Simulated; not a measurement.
A structure of Ru-slab on TaN(111), N-ended-slab (a run towards one local minimum of the spacing) (layers strained to one cell) off equilibrium:

```yaml
crystal:
  lattice:
    - [5.41023, 0.00000, 0.00000]
    - [-2.70511, 4.68539, 0.00000]
    - [0.00000, 0.00000, 33.76000]
  atoms:
    - { symbol: N, position: [0.33333, 0.33333, 0.26659] }
    - { symbol: N, position: [0.66667, 0.00000, 0.26659] }
    - { symbol: N, position: [0.00000, 0.66667, 0.26659] }
    - { symbol: Ta, position: [0.33333, 0.00000, 0.30421] }
    - { symbol: Ta, position: [0.66667, 0.66667, 0.30421] }
    - { symbol: Ta, position: [0.00000, 0.33333, 0.30421] }
    - { symbol: N, position: [0.00000, 0.00000, 0.34183] }
    - { symbol: N, position: [0.33333, 0.66667, 0.34183] }
    - { symbol: N, position: [0.66667, 0.33333, 0.34183] }
    - { symbol: Ta, position: [0.33333, 0.33333, 0.37946] }
    - { symbol: Ta, position: [0.66667, 0.00000, 0.37946] }
    - { symbol: Ta, position: [0.00000, 0.66667, 0.37946] }
    - { symbol: N, position: [0.33333, 0.00000, 0.41708] }
    - { symbol: N, position: [0.66667, 0.66667, 0.41708] }
    - { symbol: N, position: [0.00000, 0.33333, 0.41708] }
    - { symbol: Ta, position: [0.00000, 0.00000, 0.45470] }
    - { symbol: Ta, position: [0.33333, 0.66667, 0.45470] }
    - { symbol: Ta, position: [0.66667, 0.33333, 0.45470] }
    - { symbol: N, position: [0.33333, 0.33333, 0.49233] }
    - { symbol: N, position: [0.66667, 0.00000, 0.49233] }
    - { symbol: N, position: [0.00000, 0.66667, 0.49233] }
    - { symbol: Ru, position: [0.83333, 0.66667, 0.54370] }
    - { symbol: Ru, position: [0.83333, 0.16667, 0.54370] }
    - { symbol: Ru, position: [0.33333, 0.66667, 0.54370] }
    - { symbol: Ru, position: [0.33333, 0.16667, 0.54370] }
    - { symbol: Ru, position: [0.66667, 0.83333, 0.60694] }
    - { symbol: Ru, position: [0.66667, 0.33333, 0.60694] }
    - { symbol: Ru, position: [0.16667, 0.83333, 0.60694] }
    - { symbol: Ru, position: [0.16667, 0.33333, 0.60694] }
    - { symbol: Ru, position: [0.83333, 0.66667, 0.67018] }
    - { symbol: Ru, position: [0.83333, 0.16667, 0.67018] }
    - { symbol: Ru, position: [0.33333, 0.66667, 0.67018] }
    - { symbol: Ru, position: [0.33333, 0.16667, 0.67018] }
    - { symbol: Ru, position: [0.66667, 0.83333, 0.73342] }
    - { symbol: Ru, position: [0.66667, 0.33333, 0.73342] }
    - { symbol: Ru, position: [0.16667, 0.83333, 0.73342] }
    - { symbol: Ru, position: [0.16667, 0.33333, 0.73342] }
```

These are PBE+D3(BJ) (plane waves to 420 eV, PAW) values and carry that method's errors. Scalar-relativistic, without spin–orbit coupling; the runs are not spin-polarised. Its k-point mesh 7×7×1, Fermi–Dirac width 0.05 eV. A dipole correction is on.

Task: What forces act on the atoms (eV/Å, in the order given)?

Result: 
```
atom      Fx      Fy      Fz
----  ------  ------  ------
N1     0.009  -0.006   4.831
N2     0.001   0.011   4.831
N3    -0.010  -0.005   4.831
Ta4    0.025  -0.027  -5.322
Ta5   -0.035  -0.008  -5.322
Ta6    0.011   0.035  -5.322
N7     0.000   0.000   0.227
N8     0.000   0.000   0.230
N9     0.000   0.000   0.212
Ta10   0.011  -0.013   0.372
Ta11   0.006   0.016   0.372
Ta12  -0.017  -0.003   0.372
N13    0.009  -0.042   0.146
N14   -0.041   0.013   0.146
N15    0.031   0.029   0.146
Ta16   0.000   0.000   1.864
Ta17   0.000   0.000   2.045
Ta18   0.000   0.000   1.883
N19   -0.280   0.507  -2.731
N20   -0.299  -0.496  -2.731
N21    0.579  -0.011  -2.731
Ru22   0.501  -0.239   0.900
Ru23  -0.458  -0.314   0.900
Ru24   0.000   0.000   0.290
Ru25  -0.043   0.553   0.900
Ru26  -0.086   0.186  -0.013
Ru27   0.000   0.000  -0.470
Ru28  -0.118  -0.167  -0.013
Ru29   0.204  -0.019  -0.013
Ru30  -0.062   0.000   0.490
Ru31   0.031   0.054   0.490
Ru32   0.000   0.000   0.372
Ru33   0.031  -0.054   0.490
Ru34   0.045  -0.023  -0.646
Ru35   0.000   0.000  -0.728
Ru36  -0.003   0.050  -0.646
Ru37  -0.042  -0.027  -0.646
```
